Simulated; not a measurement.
A 85-atom cell of Cu interstitial in beta Si3N4 (PBE cell), charge +1, off equilibrium (a step of a relaxation). Computed with HSE06, PAW (plane waves to 420 eV). Γ-point k-points, no spin polarisation. The relaxation began from a geometry prepared with PBE, with small random moves.

```
85
Lattice="7.664 0.000 0.000 0.000 13.274 0.000 0.000 0.000 8.780" Properties=species:S:1:pos:R:3 pbc="T T T"
Si     0.256     2.712     0.744
Si     1.387     5.480     0.723
Si     1.598     8.156     2.183
Si     2.231    11.733     0.727
Si     2.434     1.148     2.205
Si     3.627     3.949     2.186
Si     4.025     9.312     0.719
Si     5.182    12.086     0.724
Si     5.431     1.522     2.176
Si     6.053     5.124     0.723
Si     6.263     7.808     2.185
Si     7.473    10.599     2.226
N     -0.015     4.429     0.719
N     -0.006     8.860     2.173
N      1.061     2.235     2.180
N      1.405    11.263     2.212
N      1.411     6.425     2.183
N      2.264     0.238     0.722
N      2.441     8.607     0.721
N      2.803     4.442     0.725
N      3.843     2.207     2.156
N      3.827    11.054     0.721
N      4.851     8.852     2.182
N      5.221     4.647     2.180
N      5.221    13.075     2.197
N      6.221     6.854     0.720
N      6.399     1.805     0.708
N      6.728    11.207     0.694
Si     0.208     2.709     3.660
Si     1.395     5.468     3.651
Si     1.602     8.161     5.113
Si     2.234    11.747     3.658
Si     2.436     1.175     5.114
Si     3.623     3.950     5.112
Si     4.028     9.327     3.651
Si     5.209    12.092     3.656
Si     5.433     1.524     5.109
Si     6.056     5.108     3.648
Si     6.264     7.807     5.112
Si     7.459    10.581     5.111
N     -0.006     4.426     3.645
N     -0.003     8.850     5.113
N      1.025     2.197     5.109
N      1.370    11.308     5.108
N      1.421     6.421     5.114
N      2.405     0.211     3.648
N      2.447     8.611     3.646
N      2.815     4.440     3.649
N      3.840     2.210     5.109
N      3.818    11.057     3.656
N      4.851     8.835     5.113
N      5.215     4.655     5.112
N      5.241    13.056     5.111
N      6.228     6.849     3.643
N      6.292     1.966     3.644
N      6.639    11.082     3.650
Si     0.213     2.713     6.536
Si     1.390     5.468     6.574
Si     1.598     8.164     8.034
Si     2.238    11.765     6.540
Si     2.414     1.171     8.007
Si     3.620     3.949     8.038
Si     4.032     9.319     6.570
Si     5.196    12.116     6.581
Si     5.452     1.536     8.021
Si     6.056     5.109     6.574
Si     6.259     7.803     8.033
Si     7.466    10.552     7.999
N     -0.002     4.428     6.575
N     -0.010     8.854     8.049
N      1.051     2.216     8.053
N      1.376    11.310     8.028
N      1.419     6.423     8.040
N      2.406     0.188     6.561
N      2.447     8.611     6.574
N      2.812     4.441     6.572
N      3.847     2.212     8.064
N      3.820    11.054     6.564
N      4.856     8.850     8.043
N      5.222     4.645     8.036
N      5.184    13.039     8.009
N      6.231     6.856     6.579
N      6.261     1.959     6.583
N      6.617    11.096     6.558
Cu    -0.005     0.022     0.690
```

**Question.** Which atoms (counted from 1) feel the largest forces, and how much energy is released by the end of this relaxation?

**Answer.** 
```tsv
atom	Fx	Fy	Fz	size (eV/Å)
N81	0.21	0.95	1.38	1.69
N83	1.29	0.57	-0.62	1.54
Si57	-0.46	-0.31	1.41	1.51
N74	-0.03	1.46	0.13	1.47
N71	-0.79	0.34	-1.19	1.46
Si60	-0.30	-1.23	0.73	1.46
```
Relaxation lowers the energy by 0.40 eV.
